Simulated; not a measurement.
Consider a periodic stack without vacuum, rock-salt TiN (1 1 0) on monoclinic HfO2 (0 1 0), half a monolayer of Al at both interfaces (film strained to the substrate, started from cuts of the bulks and a machine-learned relaxation): substrate slab Hf20O44, film N24Ti24Al4, surface cells [[0, -1], [2, -1]] and [[1, 1], [0, 4]], film strained by +2.8 and +3.8 %, outermost planes O/O and NTi/NTi as cut, which need not be the usual terminations and can put a slab off its formula. Its start:

```yaml
crystal:
  lattice:
    - [5.35245, 0.00000, 0.01691]
    - [7.08497, 10.17663, -0.03805]
    - [3.43027, 1.10368, 26.75422]
  atoms:
    - { symbol: Hf, position: [0.26105, 0.36456, 0.09480] }
    - { symbol: Hf, position: [0.83379, 0.83668, 0.09271] }
    - { symbol: Hf, position: [0.17470, 0.12085, 0.08225] }
    - { symbol: Hf, position: [0.63618, 0.63722, 0.07931] }
    - { symbol: Hf, position: [0.55119, 0.11092, 0.19259] }
    - { symbol: Hf, position: [0.05828, 0.61786, 0.19381] }
    - { symbol: Hf, position: [0.73639, 0.34577, 0.17472] }
    - { symbol: Hf, position: [0.25093, 0.84586, 0.17591] }
    - { symbol: O, position: [0.28412, 0.45129, 0.15394] }
    - { symbol: O, position: [0.81701, 0.95401, 0.14705] }
    - { symbol: O, position: [0.99233, 0.01088, 0.21819] }
    - { symbol: O, position: [0.50235, 0.51107, 0.21831] }
    - { symbol: O, position: [0.62456, 0.00100, 0.04871] }
    - { symbol: O, position: [0.06957, 0.52217, 0.05106] }
    - { symbol: O, position: [0.79904, 0.45319, 0.11862] }
    - { symbol: O, position: [0.34156, 0.95514, 0.12482] }
    - { symbol: O, position: [0.04965, 0.05023, 0.02946] }
    - { symbol: O, position: [0.22121, 0.76471, 0.04225] }
    - { symbol: O, position: [0.73145, 0.22701, 0.11961] }
    - { symbol: O, position: [0.23424, 0.70788, 0.13765] }
    - { symbol: O, position: [0.22411, 0.21219, 0.13967] }
    - { symbol: O, position: [0.73413, 0.70564, 0.13693] }
    - { symbol: O, position: [0.31345, 0.24288, 0.04129] }
    - { symbol: O, position: [0.65958, 0.78609, 0.04177] }
    - { symbol: Hf, position: [0.17700, 0.33466, 0.28813] }
    - { symbol: Hf, position: [0.68574, 0.83195, 0.28925] }
    - { symbol: Hf, position: [0.99629, 0.11373, 0.27195] }
    - { symbol: Hf, position: [0.50646, 0.61190, 0.27402] }
    - { symbol: Hf, position: [0.42935, 0.10023, 0.38462] }
    - { symbol: Hf, position: [0.93485, 0.59870, 0.39044] }
    - { symbol: Hf, position: [0.62233, 0.33109, 0.36763] }
    - { symbol: Hf, position: [0.13708, 0.83160, 0.36733] }
    - { symbol: O, position: [0.17723, 0.43461, 0.34579] }
    - { symbol: O, position: [0.69324, 0.93378, 0.34266] }
    - { symbol: O, position: [0.86980, 0.99045, 0.41233] }
    - { symbol: O, position: [0.38449, 0.48786, 0.41391] }
    - { symbol: O, position: [0.47379, 0.00747, 0.24595] }
    - { symbol: O, position: [0.97716, 0.51130, 0.24926] }
    - { symbol: O, position: [0.70453, 0.43723, 0.31521] }
    - { symbol: O, position: [0.20883, 0.93823, 0.31494] }
    - { symbol: O, position: [0.56652, 0.25025, 0.23043] }
    - { symbol: O, position: [0.07777, 0.75239, 0.23727] }
    - { symbol: O, position: [0.60520, 0.19392, 0.32672] }
    - { symbol: O, position: [0.11814, 0.69023, 0.33427] }
    - { symbol: O, position: [0.10767, 0.19154, 0.32981] }
    - { symbol: O, position: [0.61501, 0.69500, 0.33155] }
    - { symbol: O, position: [0.06042, 0.25386, 0.23225] }
    - { symbol: O, position: [0.57961, 0.75229, 0.23104] }
    - { symbol: Hf, position: [0.08529, 0.30691, 0.48970] }
    - { symbol: Hf, position: [0.46846, 0.82646, 0.48388] }
    - { symbol: Hf, position: [0.86650, 0.11194, 0.45897] }
    - { symbol: Hf, position: [0.41609, 0.57518, 0.47024] }
    - { symbol: O, position: [0.34750, 0.98473, 0.43590] }
    - { symbol: O, position: [0.87147, 0.48528, 0.44469] }
    - { symbol: O, position: [0.63845, 0.43403, 0.52350] }
    - { symbol: O, position: [0.01040, 0.96409, 0.51347] }
    - { symbol: O, position: [0.44732, 0.23380, 0.42694] }
    - { symbol: O, position: [0.92261, 0.70915, 0.44889] }
    - { symbol: O, position: [0.50254, 0.21060, 0.52461] }
    - { symbol: O, position: [0.60626, 0.84696, 0.54606] }
    - { symbol: O, position: [0.05779, 0.15929, 0.51267] }
    - { symbol: O, position: [0.30878, 0.71154, 0.52206] }
    - { symbol: O, position: [0.95288, 0.24463, 0.42215] }
    - { symbol: O, position: [0.43431, 0.72728, 0.42525] }
    - { symbol: N, position: [0.94572, 0.37991, 0.61629] }
    - { symbol: N, position: [0.96901, 0.64008, 0.61112] }
    - { symbol: N, position: [0.94772, 0.87837, 0.61426] }
    - { symbol: N, position: [0.93399, 0.12476, 0.61603] }
    - { symbol: N, position: [0.40618, 0.12612, 0.66623] }
    - { symbol: N, position: [0.41819, 0.37836, 0.66379] }
    - { symbol: N, position: [0.43282, 0.62354, 0.66308] }
    - { symbol: N, position: [0.41921, 0.87491, 0.66736] }
    - { symbol: N, position: [0.88137, 0.12057, 0.72262] }
    - { symbol: N, position: [0.88667, 0.37198, 0.72125] }
    - { symbol: N, position: [0.89242, 0.61954, 0.72194] }
    - { symbol: N, position: [0.88652, 0.87041, 0.72354] }
    - { symbol: N, position: [0.35674, 0.86507, 0.77673] }
    - { symbol: N, position: [0.35470, 0.11695, 0.77626] }
    - { symbol: N, position: [0.35801, 0.36708, 0.77508] }
    - { symbol: N, position: [0.35833, 0.61528, 0.77548] }
    - { symbol: N, position: [0.82539, 0.86050, 0.83373] }
    - { symbol: N, position: [0.82570, 0.11120, 0.83321] }
    - { symbol: N, position: [0.82599, 0.36151, 0.83253] }
    - { symbol: N, position: [0.82569, 0.61052, 0.83300] }
    - { symbol: N, position: [0.29533, 0.60708, 0.88171] }
    - { symbol: N, position: [0.29689, 0.85678, 0.88244] }
    - { symbol: N, position: [0.29350, 0.10885, 0.88167] }
    - { symbol: N, position: [0.29127, 0.35926, 0.88136] }
    - { symbol: Ti, position: [0.90919, 0.24975, 0.66752] }
    - { symbol: Ti, position: [0.92240, 0.50560, 0.66480] }
    - { symbol: Ti, position: [0.92992, 0.74745, 0.67059] }
    - { symbol: Ti, position: [0.90982, 0.99772, 0.66890] }
    - { symbol: Ti, position: [0.40382, 0.26453, 0.61947] }
    - { symbol: Ti, position: [0.49043, 0.49182, 0.61295] }
    - { symbol: Ti, position: [0.46717, 0.75527, 0.61830] }
    - { symbol: Ti, position: [0.43337, 0.00377, 0.62063] }
    - { symbol: Ti, position: [0.85426, 0.99149, 0.77647] }
    - { symbol: Ti, position: [0.85501, 0.24181, 0.77549] }
    - { symbol: Ti, position: [0.85917, 0.49106, 0.77478] }
    - { symbol: Ti, position: [0.85780, 0.74037, 0.77637] }
    - { symbol: Ti, position: [0.38162, 0.99584, 0.72427] }
    - { symbol: Ti, position: [0.38081, 0.24715, 0.72302] }
    - { symbol: Ti, position: [0.39378, 0.49545, 0.72137] }
    - { symbol: Ti, position: [0.39022, 0.74462, 0.72340] }
    - { symbol: Ti, position: [0.80421, 0.73051, 0.87970] }
    - { symbol: Ti, position: [0.80465, 0.98084, 0.88017] }
    - { symbol: Ti, position: [0.80596, 0.23027, 0.87939] }
    - { symbol: Ti, position: [0.80668, 0.47973, 0.87869] }
    - { symbol: Ti, position: [0.32474, 0.73605, 0.83437] }
    - { symbol: Ti, position: [0.32462, 0.98605, 0.83480] }
    - { symbol: Ti, position: [0.32629, 0.23556, 0.83393] }
    - { symbol: Ti, position: [0.32589, 0.48592, 0.83343] }
    - { symbol: Al, position: [0.97909, 0.77053, 0.56778] }
    - { symbol: Al, position: [0.87946, 0.09457, 0.55587] }
    - { symbol: Al, position: [0.67017, 0.11504, 0.00820] }
    - { symbol: Al, position: [0.31557, 0.87602, 0.00919] }
```

The start was prepared with a machine-learned potential, and the result is one local minimum, with the in-plane cell held and forces under 0.04 eV/Å; the film can end far from its bulk form.

All values below come from PBE (plane waves to 420 eV, PAW). Spin–orbit coupling is left out; the runs are not spin-polarised; PBE gaps are too small against experiment. Its k-point mesh 6×3×1, Fermi–Dirac width 0.05 eV.

Q: Predict the relaxed interface.

A: The interface area is 54.5 Å² and the period is 25.93 Å. The gaps in height between the outermost atoms of oxide and film at the two interfaces, with the Al counted as part of the film, are 0.02 and 0.56 Å. The Al–O contacts across the interfaces within 1.22 times the sum of covalent radii comes out as 12, mean 1.88 Å and the Al–Hf contacts across the interfaces within 1.22 times the sum of covalent radii is 11, mean 3.32 Å. The Hf–Ti contacts across the interfaces within 1.22 times the sum of covalent radii comes out as 7, mean 3.32 Å and the O–Ti contacts across the interfaces within 1.22 times the sum of covalent radii comes out as 6, mean 2.28 Å.
